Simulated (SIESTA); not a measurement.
A series of runs on Na₃YI₆ (Fm-3m, 10 atoms in the cell)

```
CELL_PARAMETERS angstrom
      0.00000     6.10780     6.10780
      6.10780     0.00000     6.10780
      6.10780     6.10780     0.00000
ATOMIC_POSITIONS crystal
  Na 0.75000 0.75000 0.75000
  Na 0.25000 0.25000 0.25000
  Na 0.50000 0.50000 0.50000
  Y  0.00000 0.00000 0.00000
  I  0.75377 0.24623 0.24623
  I  0.24623 0.75377 0.75377
  I  0.24623 0.75377 0.24623
  I  0.75377 0.24623 0.75377
  I  0.24623 0.24623 0.75377
  I  0.75377 0.75377 0.24623
```

Base run A: SIESTA with GGA PBEsol, numerical atomic orbitals DZP, PseudoDojo PBEsol standard norm-conserving potentials (rewritten from UPF to PSML), self-consistent single point.

Its settings: XC.functional = GGA; XC.authors = PBEsol; potentials = PseudoDojo PBEsol standard; PAO.BasisSize = DZP; PAO.EnergyShift = 0.01 Ry; MeshCutoff = 350 Ry; kgrid.MonkhorstPack = 3 3 3 shifted by 0.5 0.5 0.5; OccupationFunction = FD; ElectronicTemperature = 10 K; MaxSCFIterations = 150; SCF.Mixer.Method = Broyden; SCF.Mixer.Weight = 0.2; SCF.Mixer.History = 8; SCF.DM.Tolerance = 1.0E-04.

The starting cell comes from a database of computed structures (which also holds hypothetical and non-ambient phases and stackings), without a prior relaxation at this level. Spin-orbit coupling is off. Values carry the incompleteness of an atom-centred basis, and the orbitals are generated anew for each functional and set of potentials, so differences between runs mix the functional's effect with changes of basis and potentials. The shifted mesh does not hold Γ, so a gap read on it misses any band edge there.

Runs:
- B: XC.functional: GGA → LDA; XC.authors: PBEsol → PW92; pseudopotentials: PseudoDojo PBEsol standard → PseudoDojo LDA standard [LDA PW92]
- C: XC.authors: PBEsol → RPBE; pseudopotentials: PseudoDojo PBEsol standard → PseudoDojo PBE standard [GGA RPBE]
- D: XC.authors: PBEsol → revPBE; pseudopotentials: PseudoDojo PBEsol standard → PseudoDojo PBE standard [GGA revPBE]
- E: XC.authors: PBEsol → BLYP; pseudopotentials: PseudoDojo PBEsol standard → PseudoDojo PBE standard [GGA BLYP]
- F: XC.authors: PBEsol → WC; pseudopotentials: PseudoDojo PBEsol standard → PseudoDojo PBE standard [GGA WC]
- G: XC.functional: GGA → VDW; XC.authors: PBEsol → LMKLL; pseudopotentials: PseudoDojo PBEsol standard → PseudoDojo PBE standard [VDW LMKLL]
- H: XC.functional: GGA → VDW; XC.authors: PBEsol → BH; pseudopotentials: PseudoDojo PBEsol standard → PseudoDojo PBE standard [VDW BH]

```tsv
run	pressure (GPa)	largest force (eV/Å)	gap on the mesh (eV)
A	-2.18	0.138	2.643
B	-3.02	0.166	2.409
C	-0.44	0.012	2.728
D	-0.60	0.028	2.859
E	-0.34	0.119	2.533
F	-2.01	0.129	2.712
G	-0.79	0.235	2.112
H	-1.93	0.117	2.563
```

Run C against A: The pressure goes from -2.18 to -0.44 GPa, the largest force goes from 0.138 to 0.012 eV/Å and the gap on the mesh goes from 2.643 to 2.728 eV.

Run B against A: The pressure goes from -2.18 to -3.02 GPa, the largest force goes from 0.138 to 0.166 eV/Å and the gap on the mesh goes from 2.643 to 2.409 eV.

Run F against A: The pressure goes from -2.18 to -2.01 GPa, the largest force goes from 0.138 to 0.129 eV/Å and the gap on the mesh goes from 2.643 to 2.712 eV.
